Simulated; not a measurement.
**KMgF3: response to strain**

The reference is KMgF3 in the cubic perovskite structure (space group Pm-3m, No. 221; a = 3.991 Å). Axes: x, y, z lie along the cube axes.

Strains are applied to the cell and any free atomic positions relax.

All numbers come from plane-wave PAW DFT at the PBEsol level (unnamed code 420 eV), no spin-orbit coupling.

Notes on the quantities. energy relative to the base: free energy F.

```json
[
 {"case": "base", "energy relative to the base": "0 meV/atom", "band gap": "7.12 eV", "volume per atom": "12.72 Å³", "smallest direct gap": "7.44 eV"},
 {"case": "tensor shear ε_xy = +1.67 %", "energy relative to the base": "+2.0 meV/atom", "band gap": "7.10 eV", "volume per atom": "12.71 Å³", "smallest direct gap": "7.36 eV"},
 {"case": "tensor shear ε_xy = +0.33 %", "energy relative to the base": "+0.1 meV/atom", "band gap": "7.11 eV", "volume per atom": "12.72 Å³", "smallest direct gap": "(withheld)"},
 {"case": "tensor shear ε_xy = +0.67 %", "energy relative to the base": "+0.3 meV/atom", "band gap": "7.11 eV", "volume per atom": "12.72 Å³", "smallest direct gap": "7.41 eV"},
 {"case": "tensor shear ε_xy = +1.00 %", "energy relative to the base": "+0.7 meV/atom", "band gap": "7.11 eV", "volume per atom": "12.72 Å³", "smallest direct gap": "7.40 eV"},
 {"case": "tensor shear ε_xy = +1.33 %", "energy relative to the base": "+1.3 meV/atom", "band gap": "7.10 eV", "volume per atom": "12.71 Å³", "smallest direct gap": "7.38 eV"},
 {"case": "tensor shear ε_xy = +2.00 %", "energy relative to the base": "+2.9 meV/atom", "band gap": "7.09 eV", "volume per atom": "12.71 Å³", "smallest direct gap": "7.34 eV"}
]
```

Question: Complete the table.

Answer: 
- tensor shear ε_xy = +0.33 %, smallest direct gap: 7.43 eV

Semilocal Kohn–Sham gaps tend to fall short of experiment. Stability against distortions was not tested.
